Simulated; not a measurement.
System: SiO2 (C2/c, No. 15). Method: PBEsol (plane waves, PAW).

Settings: plane-wave cutoff 520 eV, 10×10×10 k mesh, Fermi–Dirac smearing 0.05 eV, scalar-relativistic PAW data made under PBE.

Energies at three volumes about the minimum:

```
V (Å³/atom)  E − E_lowest (meV/atom)
-----------  -----------------------
11.463                          1.33
11.697                          0.00
11.931                          1.30
```

### Question
Fit a parabola by hand: where is the minimum, and what is the bulk modulus?

### Answer
Slopes: (0.00 − 1.33)/(11.697 − 11.463) = -5.684 and (1.30 − 0.00)/(11.931 − 11.697) = 5.556 meV/Å³. Curvature E″ = 2 × (5.556 − (-5.684))/(11.931 − 11.463) = 48.034 meV/Å⁶. From the middle of the first interval, the slope vanishes at V0 = 11.5800 − (-5.684)/48.034 = 11.698 Å³/atom. B = V0 E″ = 11.698 × 48.034 meV/Å³ × 0.1602 GPa per meV/Å³ = 90.0 GPa. The full Birch–Murnaghan fit to all volumes gives V0 = 11.696 Å³/atom and B0 = 89.7 GPa.

Shape and atoms are relaxed at each volume.

Note: the relaxation could not lower the start's symmetry, so the cell can be a saddle point above a distorted one; the bulk modulus comes from volumes at which shape and atoms were relaxed.

The program is an electronic-structure code.
